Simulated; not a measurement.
# As: thickness series

The parent structure is As in the A7 type structure (space group R-3m, No. 166; a = 3.7454 Å, c = 9.7545 Å (hexagonal axes); layered).

Free-standing slabs (2 atom(s) a layer) normal to the stacking axis with 15 Å of vacuum; in-plane cell relaxed.

Level of theory: PBEsol-D3(BJ) (plane waves to 420 eV, PAW, without spin-orbit coupling).

Candidates:
(a) 3 layers
(b) 2 layers
(c) 1 layer

Question: About how thick is each relaxed slab, measured between the outermost nuclei?

Answer: (a) 3 layers (8.13 Å), (b) 2 layers (4.78 Å), (c) 1 layer (1.40 Å)

Whether these cells are dynamically stable was not tested.

The program is a quantum-chemistry and plane-wave code.
